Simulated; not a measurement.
Consider ScAl3 in the Cu3Au type structure (space group Pm-3m, No. 221; relaxed with 0.1 eV smearing).

```
ScAl3
1.0
    4.07246     0.00000     0.00000
    0.00000     4.07246     0.00000
    0.00000     0.00000     4.07246
Sc Al
1 3
Direct
  0.00000   0.00000   0.00000
  0.00000   0.50000   0.50000
  0.50000   0.00000   0.50000
  0.50000   0.50000   0.00000
```

Cartesian axes are those of the cell as printed.

Computed with PBEsol/PAW, no spin-orbit coupling.

Strains are applied to the cell and any free atomic positions relax.

One change was made to it. Results:

| quantity | base | after |
|---|---|---|
| energy relative to the base (free energy F) | 0 meV/atom | +0.7 meV/atom |
| shortest interatomic distance | 2.880 Å | 2.860 Å |
| pressure (mean of the normal stresses, compression positive) | 0.0 GPa | 0.0 GPa |

Task: What was done to the base?
(A) tensor shear ε_xy = +0.67 %
(B) tensor shear ε_xy = +0.33 %
(C) tensor shear ε_xy = +1.33 %
(D) tensor shear ε_xy = +1.67 %
(E) tensor shear ε_xy = +2.00 %

Result: A, tensor shear ε_xy = +0.67 %. For comparison, the shortest interatomic distance in the other runs: tensor shear ε_xy = +2.00 % gives 2.822 Å; tensor shear ε_xy = +1.67 % gives 2.832 Å; tensor shear ε_xy = +0.33 % gives 2.870 Å; tensor shear ε_xy = +1.33 % gives 2.841 Å.

No phonon test of stability was made. The final runs are not spin-polarised.
